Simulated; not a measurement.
NbAl3 (I4/mmm, No. 139; cell taken from a computed entry), treated with PBE-D3(BJ) (PAW).

Run with plane-wave cutoff 520 eV, no spin polarisation, scalar-relativistic PAW data made under PBE.

Computed at the level's own relaxed cell.

Q: Predict the equilibrium lattice constant a and c axis length.

A: 
- equilibrium lattice constant a: 3.806 Å
- c axis length: 8.520 Å

Note: the relaxation could not lower the start's symmetry, so the cell can be a saddle point above a distorted one.

Static lattice: no zero-point or thermal effects.

The program is a code for electronic structure.
